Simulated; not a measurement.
Diamond-structure Si under tension along [001] (which lowers the symmetry to I4_1/amd; not the β-tin phase), PBE with spin-orbit coupling, rigid bands: Condition of this run: uniaxial stress along [001] of -1.8 GPa (compression positive) (the target of the relaxation). band gap 0.47 eV, N_c = 2.09e19 cm⁻³ and N_v = 1.10e19 cm⁻³ at 300 K, conductivity masses along x (a = (0.00, 2.71, 2.76) Å; b = (2.71, 0.00, 2.76) Å; c = (2.71, 2.71, 0.00) Å) of 0.348 mₑ (electrons) and 0.307 mₑ (holes). Take k_BT = 0.02585 eV.

Question: What thermal injection velocity √(2k_BT/πm) limits a ballistic channel along the direction named?

Answer: 9.12e6 cm/s for electrons and 9.71e6 cm/s for holes, a ratio of √(m_h/m_e) = 0.939, for dilute carriers.

Question: Find the intrinsic carrier density and the intrinsic Fermi level.

Answer: n_i = √(N_c N_v) exp(−E_g/2k_BT) = 1.52e19 × exp(−9.09) = 1.7e15 cm⁻³. The level lies (k_BT/2) ln(N_v/N_c) = -8 meV from mid-gap (positive towards the conduction band). Each 0.1 eV added to the gap lowers n_i by a factor of 6.9.

Question: What built-in voltage has an abrupt junction with N_A = 1e17 and N_D = 1e17 cm⁻³, all dopants ionised?

Answer: V_bi = E_g/e − (k_BT/e) ln(N_c N_v/(N_A N_D)) = 0.47 − 0.02585 × 10.04 = 0.21 V. It follows the computed gap one for one.

Rigid, parabolic bands with the computed gap; masses take one relaxation time for all states. Geometry: cell and atoms relaxed with PBEsol.
